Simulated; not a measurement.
The parent structure is KBr in the rock salt structure (space group Fm-3m, No. 225; a = 6.7052 Å). Axes: x, y, z lie along the cube axes.

Level of theory: plane-wave PAW DFT at the PBE level (unnamed code 420 eV), without spin-orbit coupling.

The change: a free-standing slab of 7 layers (14 atoms, 2 a layer) is cut normal to the z axis, with 15 Å of vacuum and the in-plane cell held at bulk.

**Question.** How does this affect the gap character and excess energy per area of both faces?

**Answer.** The gap character amounts to direct at Γ; the excess energy per area of both faces (slab less bulk energy over the cell's area: twice a surface energy) amounts to 0.21 J/m².

Slab and bulk use different k-meshes, which limits the precision of the excess energy. Whether these cells are dynamically stable was not tested. Labels are those of the standard path for the cell's own space group.
